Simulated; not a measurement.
We consider antifluorite K₂O, described by r²SCAN-D4 (plane waves, PAW).

Run with plane-wave cutoff 560 eV, 10×10×10 k mesh, Fermi–Dirac smearing 0.01 eV, scalar-relativistic PAW data made under PBE.

Computed at the level's own relaxed cell.

```yaml
crystal:
  lattice:
    - [0.00000, 3.17348, 3.17348]
    - [3.17348, 0.00000, 3.17348]
    - [3.17348, 3.17348, 0.00000]
  atoms:
    - { symbol: K, position: [0.25000, 0.25000, 0.25000] }
    - { symbol: K, position: [0.75000, 0.75000, 0.75000] }
    - { symbol: O, position: [0.00000, 0.00000, 0.00000] }
```

Task: List the 11 lowest band energies at Γ above −25 eV (eV, relative to the valence band maximum), grouping those that round alike.

Result: At Γ: -15.34, -13.75 (×3), -13.03 (×3), -0.53 (×3), 2.28.

The program is a first-principles code.
